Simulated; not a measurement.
Functionals compared on the (11-21) surface of epsilon TaN in its 1x1 cell (cut with top plane 2 N + 2 Ta, bottom plane Ta), outermost plane spacing 0.21 Å in the ideal cut, in the program (plane waves, PAW). The structure was relaxed with PBE; the other rows are single points on it, each with its references at the same level. Cutoff 420 eV (500 eV for r2SCAN). The surface energy is the mean of two unlike faces.

Slab: 36 atoms, N18Ta18, 10.7 Å thick at the start; k 7x7x1, smearing 0.1 eV, dipole-corrected; all atoms relaxed; start symmetry kept, larger cells not searched; no spin, no spin-orbit, no U. These notes are the PBE run's.

```
functional  surface energy (J/m²)  work function of the top face (eV)  rough cost of the single point
----------  ---------------------  ----------------------------------  ------------------------------
PBE                          2.64                                3.03                               –
LDA                          3.19                                3.37          roughly 4 core-minutes
PBEsol                       2.99                                3.10   around 4 core-minutes (rough)
RPBE                         2.39                                2.87     very roughly 4 core-minutes
r2SCAN                       2.93                                2.99   around 8 core-minutes (rough)
```

The program is a code for electronic structure.
